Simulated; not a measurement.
Run on a (111) slab of CaO (cut from a parent of space group no. 225; 24 atoms in the cell): self-consistent single point.

Level of theory: revPBE, PAW files made with PBE (plane waves).

```
CaO
1.0
    6.79828     0.00000     0.00000
    3.39914     5.88748     0.00000
    0.00000     0.00000    18.93840
Ca O
12 12
Cartesian
  7.64807   4.41561   7.38770
  2.54936   1.47187   7.38770
  5.94850   1.47187   7.38770
  4.24892   4.41561   7.38770
  4.24893   2.45312  10.16310
  9.34764   5.39686  10.16310
  5.94850   5.39686  10.16310
  7.64807   2.45312  10.16310
  0.84978   0.49062  12.93839
  5.94849   3.43436  12.93839
  2.54935   3.43436  12.93839
  4.24892   0.49062  12.93839
  9.34764   5.39686   6.00001
  4.24893   2.45312   6.00001
  7.64807   2.45312   6.00001
  5.94850   5.39686   6.00001
  5.94849   3.43436   8.77539
  0.84978   0.49062   8.77539
  4.24892   0.49062   8.77539
  2.54935   3.43436   8.77539
  2.54936   1.47187  11.55080
  7.64807   4.41561  11.55080
  4.24892   4.41561  11.55080
  5.94850   1.47187  11.55080
```

Reference input (self-consistent single point, DFT, PBE, plane waves, PAW files): kpoints.mp_grid.grid = 3 3 1; hamiltonian.xc = pbe; hamiltonian.pseudopotentials = {kind: paw} (the program's default PAW files); scf.occupations.method = fermi_dirac; scf.occupations.width = 0.05 eV; efield.axis = 3; efield.dipole_correction = true. This run's input differs from it in these lines:

Input:
```diff
@@ -33,3 +33,3 @@
 hamiltonian:
-  xc: pbe
+  xc: revpbe
   pseudopotentials: { paw: { folder: ./paw }, kind: paw }
```

Output (repeated stretches shortened):

```
SCF iter   1: F=—  HF=-28718.691822 eV  |F-HF|=—  |Δ(HF+E_count)|=         —  Δρ=1.05e-1  dr2=2.31e2  ethr=3.10e-3  p=0.000 e·Å  D=2.32e-5 V/Å  ΔV_dip=-0.00 eV  dr2_dipole=1.16e2  V_vac-E_F(+/−)=9.55/9.55 eV  ⟨swp⟩=11.3  Hψ=2137  notcnv=0  defer=4
all-band conjugate gradients solve this SCF's bands
efield: sawtooth ramp at fractional position 0.9500 (placed from the atoms, in the widest stretch of the axis that holds none …
   [... lines left out ...]
WARN: efield: at this solve's end the planar-averaged density reaches 3.41e-4 e/Å³ inside the ramp window [0.8972, 0.1028] (bound 1e-5 e/Å³) …
SCF 1 converged in 24 iterations: F = -28682.075588 eV  dr2 = 5.16e-8
Free energy (F): -28682.075588 eV
Internal energy: -28681.750238 eV  (E = F + TS)
E sigma→0 (E₀):  -28681.912913 eV
Entropy (-TS):   -0.325350 eV (-13.556 meV/atom)
Fermi energy:    0.678565 eV
Dipole field:    D = 0.280728 V/Å  (p = 1.175971 e·Å, saw-weighted, corrected)
Work function:   Φ+ = withheld (plateau slope 3.3e-2 eV/Å)   Φ− = 9.2696 eV
Levels:          The Fermi level and band energies are counted from a zero that moves with the ramp; work functions are not
Vacuum region:   at the solve's end the planar-averaged density reaches 3.41e-4 e/Å³ inside the ramp window [0.8972, 0.1028] (bound 1e-5 e/Å³)
--- Forces (eV/Å), atoms counted from 1 ---
  atom   1  Ca    -0.00000000     0.00000000    -2.48003965
   [... lines left out ...]
  atom  18  O      0.00000000    -0.00000000     1.43660384
  atom  19  O      0.00000000    -0.00000000     1.43660384
  atom  20  O      0.00000000    -0.00000000     1.43660384
  atom  21  O      0.00000000    -0.00000000     1.12378293
  atom  22  O      0.00000000    -0.00000000     1.12378293
  atom  23  O      0.00000000    -0.00000000     1.12378293
  atom  24  O      0.00000000    -0.00000000     1.12378293
```

The run converged in 24 iterations. Against the reference run the largest force goes from 2.449 to 2.480 eV/Å.

The starting cell comes from a database of computed structures (which also holds hypothetical and non-ambient phases and stackings), without a prior relaxation at this level. The slab is cut from that crystal, and its faces are unrelaxed. Spin polarisation is off, though cut faces can carry moments; the slab shows no gap. Forces in this geometry exceed 1 eV/Å.

Cost on one core of a shared machine: roughly 60 s.
